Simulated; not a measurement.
The starting structures come from a database of crystals and need not be the phases stable at ambient conditions.

Data:

```yaml
crystal:
  lattice:
    - [3.30779, 0.00000, 0.00000]
    - [-1.65390, 2.86463, 0.00000]
    - [0.00000, 0.00000, 4.98288]
  atoms:
    - { symbol: Mg, position: [0.33333, 0.66667, 0.00216] }
    - { symbol: Mg, position: [0.66667, 0.33333, 0.50216] }
    - { symbol: O, position: [0.33333, 0.66667, 0.40244] }
    - { symbol: O, position: [0.66667, 0.33333, 0.90244] }
```

Space group of this cell: P6_3mc, wurtzite. The cell is taken as given; by r2SCAN its mean pressure is -0.6 GPa.

Calculation: r2SCAN (plane waves, PAW).

The current runs along the normal of the first two printed vectors; no spin-orbit coupling. Scaled by the factor s: both lengths across the current (ions clamped). Meshes 12×12×6 and 12×12 across the current in all rows.

| s | mean pressure (GPa) | band gap (eV) |
|---|---|---|
| 0.98 | 5.3 | 4.42 |
| 1.00 | -0.6 | 4.14 |
| 1.02 | -5.3 | ? |

Question: Take the slope of the band gap against ln s from the two given rows, extrapolate to s = 1.02, and say what the run there gives.

Answer: Slope = (4.42 − 4.14) / ln 0.98 = -13.9 eV. The line gives 4.14 + (-13.9) × ln 1.02 = 3.87 eV. The run gives 3.89 eV, slightly above the line: the gap falls a little less on stretching than it rises on compression.
